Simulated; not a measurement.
```
GeO2
1.0
    4.34839     0.01721    -0.06376
    0.01721     4.43885    -0.07391
   -0.04148    -0.04809     2.84615
Ge O
2 4
Cartesian
  0.00000   0.00000   0.00000
  2.16206   2.20398   1.35424
  1.31116   1.38324  -0.05581
  3.46263   0.83067   1.35734
  0.86149   3.57730   1.35114
  3.05444   3.07282  -0.08186
```

No spin polarisation.

The values are results of r2SCAN, PAW, 500 eV (no spin-orbit coupling), earlier PAW set, not measurements. Γ-centred 8×8×11 mesh, Fermi–Dirac width 0.05 eV.

Q: Predict the band gap and stress.

A: The band gap comes out as 2.75 eV and the stress (xx, yy, zz, yz, xz, xy; compression positive) is (5.63, 2.97, 7.00, 5.48, 4.70, -1.98) GPa.

The cells carry an imposed strain or load. Whether these cells are dynamically stable was not tested. The cell was made from GeO2 in the rutile structure (space group P4_2/mnm, No. 136) by this change: strain tensor (xx, yy, zz, yz, xz, xy) = (−1.45, +0.60, −0.86, −1.68, −1.45, +0.39) %.
